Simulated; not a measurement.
PbTiO3, point defects

Base system: a 20-atom supercell of PbTiO₃ (space group P4mm, No. 99; a = 3.838 Å, c = 4.784 Å) at its relaxed geometry. PBE stretches this crystal far too much along c, so the host is more strongly tetragonal than real PbTiO₃.

One neutral defect a cell, atoms relaxed at fixed cell.

The values are results of DFT with PBE, PAW potentials and a 420 eV plane-wave cutoff, no spin-orbit coupling, earlier PAW set, not measurements.

```tsv
variant	pressure	largest displacement of a host atom from its site in the perfect cell	energy gained by relaxation	gap of the supercell
perfect supercell	0.0 GPa	–	–	1.98 eV
O vacancy, symmetric start	-0.8 GPa	0.13 Å	0.16 eV	0.37 eV
Pb on a Ti site (antisite), symmetric start	4.6 GPa	0.37 Å	2.62 eV	1.19 eV
Li interstitial (started 1.92 Å from the nearest host atom)	___	___	–	zero
Ti on a Pb site (antisite), symmetric start	-0.2 GPa	0.09 Å	1.94 eV	zero
```

Problem. What belongs in the blanks?

Solution. 
- Li interstitial (started 1.92 Å from the nearest host atom), pressure: 2.4 GPa
- Li interstitial (started 1.92 Å from the nearest host atom), largest displacement of a host atom from its site in the perfect cell: 0.55 Å

The magnetic state is the one reached from the starting moments; the real material's order can differ, and small cells can't hold many antiferromagnetic ones. In so small a cell the defect repeats every few ångströms: this is an ordered compound, not a dilute defect. The mesh was chosen for an insulator and is coarse for the two gapless cases. Defects with a symmetric start kept the site's symmetry and may sit on a saddle; the others started slightly shaken. With Pb present, leaving out spin-orbit coupling can change the band edges. Seeded moments were not kept for O vacancy and Pb on a Ti site (antisite). No Hubbard U is applied, and correlation can decide whether such a compound is a metal. Spin-polarised in the final run: O vacancy, Pb on a Ti site (antisite), Li interstitial (started 1.92 Å from the nearest host atom) and Ti on a Pb site (antisite); the other runs are not.
